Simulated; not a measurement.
## A computed series for Ag2O: response to strain

The reference is Ag₂O (space group Pn-3m, No. 224).

```xyz
6
Lattice="4.7067 0.0000 0.0000 0.0000 4.7067 0.0000 0.0000 0.0000 4.7067" Properties=species:S:1:pos:R:3 pbc="T T T"
Ag     3.5300     1.1767     3.5300
Ag     1.1767     3.5300     3.5300
Ag     3.5300     3.5300     1.1767
Ag     1.1767     1.1767     1.1767
O      0.0000     0.0000     0.0000
O      2.3534     2.3534     2.3534
```

Cartesian axes are those of the cell as printed.

Strains are applied to the cell and any free atomic positions relax.

The values are results of PBEsol, no SOC, not measurements.

Notes on the quantities. pressure: mean of the normal stresses, compression positive; energy relative to the base: free energy F.

| change | volume per atom | pressure | energy relative to the base |
|---|---|---|---|
| base | 17.38 Å³ | 0.0 GPa | 0 meV/atom |
| uniaxial strain ε_zz = +0.60 % | 17.48 Å³ | -0.5 GPa | +0.2 meV/atom |
| uniaxial strain ε_zz = +1.20 % | 17.59 Å³ | -1.0 GPa | +0.7 meV/atom |
| uniaxial strain ε_zz = +1.80 % | 17.69 Å³ | [?] | [?] |
| uniaxial strain ε_zz = +2.40 % | 17.80 Å³ | -2.0 GPa | +2.7 meV/atom |
| uniaxial strain ε_zz = +3.00 % | 17.90 Å³ | -2.4 GPa | +4.2 meV/atom |

**Question.** Fill in the withheld entries from the trend.

**Answer.** 
- uniaxial strain ε_zz = +1.80 %, pressure: -1.5 GPa
- uniaxial strain ε_zz = +1.80 %, energy relative to the base: +1.6 meV/atom

PBEsol gives no gap for the unstrained crystal, although real Ag₂O is a semiconductor. The mesh was chosen for an insulator and is coarse for such a gapless result. Whether these cells are dynamically stable was not tested. No Hubbard U is applied. The final runs are not spin-polarised.
